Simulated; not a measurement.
The reference is YN in the rock salt structure (space group Fm-3m, No. 225; a = 4.8562 Å).

Method: PBEsol, without spin-orbit coupling.

For the base:

* **Density**: 5.97 g/cm³
* **Shortest interatomic distance**: 2.428 Å
* **Band gap**: 0.08 eV

It is then changed as follows: a hydrostatic pressure of 7 GPa.

Problem. What does the calculation give for the density after the change?

Solution. The density goes up by 0.23 g/cm³, from 5.97 g/cm³ to 6.20 g/cm³.

Problem. How does this affect the shortest interatomic distance?

Solution. The shortest interatomic distance drops by 0.030 Å (2.428 Å → 2.398 Å).

Problem. Estimate the effect on the band gap.

Solution. The band gap shrinks from 0.08 eV to about 0.004 eV: it is almost closed, but the bands do not yet overlap.

Load acts through the strain it causes; cell and atoms are relaxed under it. Whether these cells are dynamically stable was not tested. Competing high-pressure phases were not computed. The final runs are not spin-polarised. A zero or small gap of YN can be the functional's error rather than a property of the material.
